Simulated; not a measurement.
We consider TiS₂ (P-3m1, No. 164, 9 atoms in the cell; start mp-2156), described by r²SCAN+rVV10 (PAW).

Run with plane-wave cutoff 560 eV, 18×18×4 k mesh (along the axes of the cell as run), Fermi–Dirac smearing 0.05 eV, no spin polarisation, scalar-relativistic PAW data made under PBE.

Cell (relaxed at this level):

TiS2 has the trigonal space group P-3m1 (No. 164), the CdI2 type structure, Pearson symbol hP3. Conventional cell: a = 3.410 Å, b = 3.410 Å, c = 5.742 Å, α = 90.00°, β = 90.00°, γ = 120.00°. Ti on 1a has 6 S at 2.420 Å (octahedral). S on 2d has 3 Ti at 2.420 Å (trigonal pyramidal). (Neighbours: up to the widest gap in distance over summed covalent radii, below 1.35, at either atom; cation-cation and far metal-metal contacts left out.)
(The calculation used a cell of 9 atoms; values per cell refer to that cell.)

Problem. Give the computed band gap.

Solution. 
* **band gap**: 0.13 eV (under three smearing widths, so not firm)

Note: the relaxation could not lower the start's symmetry, so the cell can be a saddle point above a distorted one.

The computed numbers hold no vibrational or temperature effects.

The result took roughly 16 core-minutes.

A start named mp-… is a Materials Project structure, which need not be a measured phase.

The program is a code for electronic structure.
